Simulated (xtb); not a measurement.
xtb 6.7.1, GFN2-xTB: Ti(F)2(NEtMe)2 (CC[N](C)[Ti]([F])([F])[N](C)CC), 27 atoms. The geometry is a generated start, not checked to be a minimum at this level.

| Property | Value |
|---|---|
| method | GFN2-xTB |
| --acc | 1 (default) |
| --etemp (K) | 300 (default) |
| detailed input (--input) | none: ANC optimiser, Lindh (1995) Hessian, microcycle=20, maxdispl=1.0, hlow=0.01 (default) |
| basis functions | 66 |
| valence electrons | 68 |

```xyz
27

Ti     1.1261     0.4515     0.3819
F      2.2108     1.1482    -0.7946
F      1.5656     0.7011     2.0574
N     -0.5847     1.0844     0.2143
C     -1.7941     0.5435    -0.3679
C     -0.5336     2.5352     0.2008
C     -0.3407     3.1215    -1.2082
H     -1.8183     0.6428    -1.4687
H     -2.6775     1.0626     0.0392
H     -1.8722    -0.5197    -0.1137
H     -1.4613     2.9502     0.6357
H      0.3157     2.8480     0.8363
H     -1.2111     2.9154    -1.8308
H     -0.2062     4.2007    -1.1526
H      0.5421     2.6739    -1.6724
N      1.1047    -1.3131    -0.0418
C      0.8221    -1.8444    -1.3569
C      1.1360    -2.2987     1.0182
C     -0.2264    -2.4084     1.7191
H     -0.1508    -2.3582    -1.3941
H      1.5944    -2.5667    -1.6633
H      0.8092    -1.0188    -2.0783
H      1.4289    -3.2807     0.6191
H      1.8866    -1.9915     1.7624
H     -0.9820    -2.7666     1.0209
H     -0.1745    -3.0978     2.5579
H     -0.5089    -1.4142     2.0801
```

Charge 0 and multiplicity 1 are set for this test and not shown to be the ground state.

The structure is relaxed from this start with --opt LEVEL for the levels crude, sloppy, loose, lax, normal, tight, vtight, extreme, once each. Up to the end of the extreme run atoms move by at most 1.9 Å along an axis.

**Question.** What is the loosest level that ends within 1 meV of the extreme run, and how many cycles does it take?

**Answer.** normal: 68 cycles against 84, ending 0.22 meV above.

```tsv
level	cycles	energy above the extreme run (meV)	gradient norm (eV/Å)
crude	1	170	0.20
sloppy	1	170	0.20
loose	1	170	0.20
lax	38	15	0.11
normal	68	0.22	0.026
tight	72	0.13	0.012
vtight	83	under 0.01	0.0017
extreme	84	—	0.0020
```
